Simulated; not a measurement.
Given:

```xyz
2
Lattice="0.0000 3.0263 3.1576 3.0263 0.0000 3.1576 3.0263 3.0263 0.0000" Properties=species:S:1:pos:R:3 pbc="T T T"
Ga     0.0000     0.0000     0.0000
Sb     4.5395     4.5395     4.7363
```

Calculation: PBEsol, rigid bands (plane waves, PAW, scalar-relativistic). Condition of this run: uniaxial stress zz = -2 GPa (compression positive) (the target of the relaxation). How the cell was made: cell and atoms relaxed with PBEsol, then loaded as said.

Is this a good metal at this level?

No gap shows at this level, but r2SCAN opens one on the same cell, so the missing gap may be the functional's error (that test had no spin-orbit coupling). N(E_F) = 0.00195 states/eV a cell at 300 K and the Drude plasma energy along the best axis is 0.191 eV, against 9 to 13 eV for Cu, Ag and Al at such levels.

Spin-orbit coupling is left out; it can open or close a small gap.
